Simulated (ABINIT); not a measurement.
**How far to go with the k-point mesh: CdTe (R3m, 2 atoms in the cell)**

```
CELL_PARAMETERS angstrom
      0.00000     3.24972     3.24972
      3.24972     0.00000     3.24972
      3.24972     3.24972     0.00000
ATOMIC_POSITIONS crystal
  Cd 0.00444 0.00444 0.00444
  Te 0.25000 0.25000 0.25000
```

Computed with PBE, PAW (JTH v2.0 PBE PAW) (plane waves; ABINIT).

Base settings: pseudos = [Cd.GGA_PBE-JTH.xml, Te.GGA_PBE-JTH.xml]; ecut = 544 eV; pawecutdg = 1088 eV; pawxcdev = 0; ixc = 11; occopt = 3; tsmear = 0.05 eV; ngkpt = 3 3 3; nshiftk = 1; shiftk = 0 0 0.

The second cell is the first with its lattice scaled by 0.98.

Only quantities that move along the ladder and can be compared are tabulated.

The count of work is k-points × plane waves × bands × iterations; it is no time. Core times come from one kind of shared machine, to one figure; runs under 30 s give none.

The starting cell has typed, rounded lattice constants, without a prior relaxation at this level. Its lattice was rescaled by up to half a per cent. One atom was moved a little off its site on purpose. Spin-orbit coupling is off. In the base run, with a pressure of about 3 GPa the cell is away from its equilibrium volume at this level.

| ngkpt | free energy less the last step's (meV/atom) | energy of the compressed cell less the first (meV/atom) | pressure (GPa) | gap on the mesh (eV) | count of work / last | core time / last (rough) |
|---|---|---|---|---|---|---|
| 2 2 2 | 632.27 | 97.46 | 5.90 | 0.599 | 0.0074 | – |
| 3 3 3 | 124.58 | 59.65 | 3.10 | 0.691 | 0.022 | – |
| 4 4 4 | 31.36 | 51.21 | 2.48 | 0.716 | 0.048 | – |
| 5 5 5 | 9.29 | 48.94 | 2.31 | 0.724 | 0.074 | 0.09 |
| 6 6 6 | 3.14 | 48.32 | 2.27 | 0.727 | 0.12 | 0.1 |
| 7 7 7 | 1.18 | 48.10 | 2.25 | 0.729 | 0.15 | 0.2 |
| 8 8 8 | 0.49 | 48.03 | 2.25 | 0.729 | 0.21 | 0.2 |
| 9 9 9 | 0.21 | 48.03 | 2.25 | 0.729 | 0.31 | 0.3 |
| 10 10 10 | 0.09 | 48.03 | 2.25 | 0.729 | 0.40 | 0.4 |
| 11 11 11 | 0.05 | 48.02 | 2.25 | 0.729 | 0.54 | 0.6 |
| 13 13 13 | 0.01 | 48.03 | 2.25 | 0.730 | 0.85 | 0.8 |
| 14 14 14 | 0.00 | 48.03 | 2.25 | 0.730 | 1.0 | 1 |

Coarsest ngkpt that holds the pressure within 1 GPa of the last step, with all finer ones: 3 3 3, at 0.022 of the last step's count of work; the step before is off by 3.7 GPa.

Coarsest ngkpt that holds the energy of the compressed cell less the first within 0.5 meV/atom of the last step, with all finer ones: 6 6 6, at 0.12 of the last step's count of work and about 0.1 of the last step's time; the step before is off by 0.91 meV/atom.

Coarsest ngkpt that holds the free energy within 2 meV/atom of the last step, with all finer ones: 7 7 7, at 0.15 of the last step's count of work and about 0.2 of the last step's time; the step before is off by 3.1 meV/atom.

The energy difference between the two cells stays within 1 meV/atom of the last step's from 5 5 5 on, the total only from 8 8 8 on: much of the error is common to both cells and cancels.
